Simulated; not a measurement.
## Input and output of a self-consistent single point for MgSe (P3m1, 4 atoms in the cell) (unnamed code)

Computed with LDA (PW92), default PAW files made with PBE (plane waves; the unnamed code).

Input:

Unnamed-code input:
```yaml
# MgSe
crystal:
  lattice:
    - [4.23413400, 0.00000000, 0.00000000]
    - [-2.11706700, 3.66686800, 0.00000000]
    - [0.00000000, 0.00000000, 6.83717000]
  atoms:
    - { symbol: Mg, position: [0.66666700, 0.33333300, 0.50562300] }
    - { symbol: Mg, position: [0.33333300, 0.66666700, 0.99831000] }
    - { symbol: Se, position: [0.66666700, 0.33333300, 0.87669000] }
    - { symbol: Se, position: [0.33333300, 0.66666700, 0.37669000] }
basis:
  ecutwfc: 30.9 Ry
kpoints:
  mp_grid: { grid: [7, 7, 4] }
hamiltonian:
  xc: lda
  pseudopotentials: { kind: paw }
scf:
  occupations: { method: fixed }
output:
  forces: true
  eigenvalues: true
  stress: true
```

Output, abridged:

```
WARN the atoms were moved onto the symmetric positions of the space group found under crystal.symmetry.tolerance 1.0e-5 (fractional …
WARN dft: RAYON_NUM_THREADS=1 ignored (pool sized by the plan → 1); use --threads N
Pseudopotentials: kind: paw
Pseudopotential: Mg, paw, valence charge 10
Pseudopotential: Se, paw, valence charge 16
Crystal: 4 atoms, lattice volume = 106.154 Å³
Basis set: ecut = 420.4159175005146 eV, 2069 PW (Γ)
Bands: 32, of which v1, the nominal top of the filled ones, is band 26 counted from 1 (25 counted from 0)
Symmetry: 6 space group operations
Space group: P3m1 (ITA 156), of the structure as read, at distance tolerance 4.7e-5 Å
k-points: 28 of 196 (time reversal used)
PAW frozen core: Mg, regenerated for the run's functional, and the local potential with it
PAW frozen core: Se, regenerated for the run's functional, and the local potential with it
Initial density: superposition of atomic densities (neutral atoms: chi_scale 0, normalization atom), corrected by the library's trained network
Initial wavefunctions: pseudopotential atomic-orbital guess
Eigensolver: davidson
Functional: x = slater, c = lda
SCF iter   1: F=—  HF=-14574.661223 eV  |F-HF|=—  |Δ(HF+E_count)|=         —  Δρ=5.26e-3  dr2=1.25e-2  ethr=1.77e-3  ⟨swp⟩=4.9  Hψ=3114  notcnv=0  defer=109
all-band conjugate gradients solve this SCF's bands
preconditioner: auto → Resta (q_TF=auto, 2.422 Å⁻¹)
SCF iter   2: F=—  HF=-14574.653206 eV  |F-HF|=—  |Δ(HF+E_count)|=   8.02e-3  Δρ=2.43e-3  dr2=3.60e-3  ethr=2.41e-5  ⟨swp⟩=2.0  Hψ=1904  notcnv=0  defer=112
SCF iter   3: F=—  HF=-14574.652296 eV  |F-HF|=—  |Δ(HF+E_count)|=   9.10e-4  Δρ=6.19e-4  dr2=3.51e-4  ethr=6.92e-6  ⟨swp⟩=2.0  Hψ=1631  notcnv=0  defer=112
SCF iter   4: F=—  HF=-14574.652272 eV  |F-HF|=—  |Δ(HF+E_count)|=   2.42e-5  Δρ=5.49e-5  dr2=2.77e-6  ethr=6.76e-7  ⟨swp⟩=1.5  Hψ=868  notcnv=0  defer=100
SCF iter   5: F=—  HF=-14574.652274 eV  |F-HF|=—  |Δ(HF+E_count)|=   1.92e-6  Δρ=1.60e-5  dr2=3.30e-7  ethr=5.33e-9  ⟨swp⟩=2.0  Hψ=1575  notcnv=0  defer=51
SCF iter   6: F=-14574.652274 eV  HF=-14574.652274 eV  |F-HF|=1.81e-8  |Δ(HF+E_count)|=   5.43e-8  Δρ=5.36e-6  dr2=5.48e-8  ethr=1.92e-10  ⟨swp⟩=10.6  Hψ=4925  notcnv=0
SCF 1 converged in 6 iterations: F = -14574.652274 eV  dr2 = 5.48e-8
SCF converged after 6 iterations
Free energy (F): -14574.652274 eV
Harris-Foulkes:  -14574.652274 eV  (|F-HF|=1.81e-8)
Internal energy: -14574.652274 eV  (E = F + TS)
E sigma→0 (E₀):  -14574.652274 eV
Fermi energy:    3.858420 eV
--- Per-component energies (eV) ---
  E_band       = -1565.908076
  E_kinetic    = 392.599843
  E_local      = -8872.699600  (includes V_loc(G=0)·N_el)
  E_nonlocal   = -987.580821
  E_hartree    = 3901.939301
  E_xc         = -265.910928
  E_vxc        = -273.362893  (∫ρ·V_xc dr)
  E_paw        = -4195.626974  (= ΣΔE_a)
  E_vpaw       = 371.258066  (= ΣTr[D̂ρ^β])
  E_aug_tail   = -0.001193  (compensation charges beyond the density's cutoff)
  E_ewald      = -4552.107584
  E_core_change = 4.735683  (= ΣΔE_core)
  E_smearing   = -0.000000  (= −TS)
  E_closure    = -0.000000  (closes the sum)
  Σ components = -14574.652274   (vs F -14574.652274, Δ=0.00e0)
--- Forces (eV/Å), atoms counted from 1 ---
  atom   1  Mg    -0.00000000     0.00000000    -0.31428679
  atom   2  Mg     0.00000000    -0.00000000     0.06012286
  atom   3  Se     0.00000000     0.00000000     0.16899239
  atom   4  Se     0.00000000    -0.00000000     0.08517922
  max |Σ_I F_I| component: 7.68e-6 eV/Å
--- Stress (GPa, compression-positive) ---
       -2.396747       0.000000      -0.000000
        0.000000      -2.396747       0.000000
       -0.000000       0.000000      -1.699623
  P = ⅓ Tr σ = -2.1644 GPa (-21.644 kbar)
  The stress holds the Pulay correction. Without it, at fixed plane waves, as pw.x and ABINIT print it: P = -2.1795 GPa
--- Band table (eV; the first three rows and the last of 28) ---
  k-point 0: bands = ["-69.9182", "-69.8292", "-41.9678", "-41.9678", "-41.9666", "-41.9626", "-41.9626", "-41.8550", "-41.8528", "-41.8528", "-41.8487", "-41.8487", "-37.3447", "-37.3447", "-37.3445", "-37.2558", "-37.2558", "-37.2555", "-7.8417", [...]
  k-point 1: bands = ["-69.9182", "-69.8292", "-41.9678", "-41.9678", "-41.9666", "-41.9626", "-41.9626", "-41.8550", "-41.8528", "-41.8528", "-41.8487", "-41.8487", "-37.3447", "-37.3447", "-37.3445", "-37.2558", "-37.2558", "-37.2555", "-7.7713", [...]
  k-point 2: bands = ["-69.9182", "-69.8292", "-41.9678", "-41.9678", "-41.9666", "-41.9626", "-41.9626", "-41.8550", "-41.8528", "-41.8528", "-41.8487", "-41.8487", "-37.3447", "-37.3447", "-37.3445", "-37.2558", "-37.2558", "-37.2555", "-7.6444", [...]
  k-point 27: bands = ["-69.9182", "-69.8292", "-41.9677", "-41.9676", "-41.9665", "-41.9627", "-41.9626", "-41.8549", "-41.8527", "-41.8526", "-41.8486", "-41.8486", "-37.3458", "-37.3453", "-37.3444", "-37.2568", "-37.2563", "-37.2554", "-7.2443", [...]
```

The run converged in 6 iterations.

The starting cell comes from a database of computed structures (which also holds hypothetical and non-ambient phases and stackings), without a prior relaxation at this level. Its lattice was rescaled by up to half a per cent. One atom was moved a little off its site on purpose. The unnamed code's pressure includes its estimate of the finite-basis (Pulay) stress.
